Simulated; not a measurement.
**PBE-D3(BJ) against r2SCAN+rVV10: InSe, In → Ga**

Take InSe in the beta-GaS type structure (space group P6_3/mmc, No. 194; a = 4.0320 Å, c = 16.7626 Å; layered, stacked along the Cartesian z axis) as the base.

(Cell as relaxed with PBE-D3(BJ).)

Levels (PAW, earlier PAW set): PBE-D3(BJ) (420 eV, without spin-orbit coupling); r2SCAN+rVV10 (500 eV, no spin-orbit coupling).

Each level relaxes its own structure.

| base | PBE-D3(BJ) | r2SCAN+rVV10 |
|---|---|---|
| volume per atom | 29.50 Å³ | 29.56 Å³ |
| lattice parameter a | 4.032 Å | 4.016 Å |
| band gap | 0.37 eV | 0.85 eV |

Modification: Ga takes the place of In on all its sites, then cell and atoms are relaxed.

```tsv
quantity	PBE-D3(BJ)	r2SCAN+rVV10
electron mass	0.095 mₑ along c, 0.12 mₑ across (at Γ)	(withheld)
shift of the gap caused by the change	+0.50 eV	(withheld)
lattice parameter a	3.769 Å	(withheld)
```

Question: Predict the r2SCAN+rVV10 column.

Answer: 
- electron mass, r2SCAN+rVV10: 0.15 mₑ along c, 0.14 mₑ across (at Γ)
- shift of the gap caused by the change, r2SCAN+rVV10: +0.62 eV
- lattice parameter a, r2SCAN+rVV10: 3.753 Å

PBE-D3(BJ)'s shift of the gap caused by the change lies 0.12 eV below r2SCAN+rVV10's; PBE-D3(BJ)'s lattice parameter a lies 0.016 Å above r2SCAN+rVV10's (0.4 %). Neither level is exact; r2SCAN+rVV10 is the comparison here, not a measurement.

Masses are band curvatures over ±0.01 Å⁻¹ around the edge. Stability against distortions was not tested.
